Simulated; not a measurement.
Step by step: formation energy of CdTe (rock salt, Fm-3m) from the elements

We look at the formation energy of CdTe (rock salt, Fm-3m) from the elements. Reaction: Te (P3₁21) + Cd (hcp) → CdTe (rock salt). The sign is products less reactants. The value is per atom of the solid.

CdTe (rock salt, Fm-3m), 2 atoms in the cell; this is a structure built by hand that this text hasn't matched to a measured one; metallic (partly filled levels) with PBE. Conventional cell: a = 6.0235 Å, b = 6.0235 Å, c = 6.0235 Å, α = 90.00°, β = 90.00°, γ = 90.00°.

Setting: static, neutral cells (PAW) whose structures rest at the PBE+D3(BJ) level. The program runs with its default PAW set. Other levels take these structures. The lattices are those relaxed with PBE+D3(BJ), so at other levels the solids can be strained. A dispersion term (D3(BJ), or D4 for r2SCAN) was computed beside these levels and is taken off wherever the name lacks it. The runs are scalar-relativistic, without spin-orbit coupling.

Total energies of the cells in eV, at zero smearing width. They compare only within one column; the weights balance every element.

```
cell              atoms  weight        r2SCAN
----------------  -----  ------  ------------
CdTe (rock salt)      2      +3  -15263.79930
Te (P3₁21)            3      −1  -20984.36410
Cd (hcp)              2    −3/2  -16536.35203
```

r2SCAN: 3 × (-15263.79930) − (-20984.36410) − 3/2 × (-16536.35203) = -2.506 eV; dividing by 6 atoms gives -0.42 eV/atom.

What follows from the r2SCAN value: A formula unit of CdTe has 2 atoms, so it forms with -0.4176 × 2 = -0.835 eV, or -80.6 kJ/mol at 96.485 kJ/mol per eV.
